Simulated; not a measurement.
Consider the following.

```yaml
crystal:
  lattice:
    - [0.00000, 3.27914, 3.27914]
    - [3.27914, 0.00000, 3.27914]
    - [3.27914, 3.27914, 0.00000]
  atoms:
    - { symbol: Cl, position: [0.00000, 0.00000, 0.00000] }
    - { symbol: Rb, position: [0.50000, 0.50000, 0.50000] }
```

No spin polarisation.

Calculations: DFT with r2SCAN, PAW potentials and a 500 eV plane-wave cutoff, without spin-orbit coupling. k-mesh 9×9×9 (Γ-centred); smearing 0.05 eV (Fermi–Dirac).

**Question.** Predict the electron mass, pressure and width of the top valence band.

**Answer.** The electron mass is 0.43 mₑ (at Γ). The pressure comes out as 4.6 kbar and the width of the top valence band is 0.34 eV.

The levels and masses belong to the bands next to the band gap. The cells carry an imposed strain or load. Masses are band curvatures over ±0.01 Å⁻¹ around the edge. Stability against distortions was not tested. The cell was made from RbCl in the rock salt structure (space group Fm-3m, No. 225) by this change: isotropic strain −0.84 %.
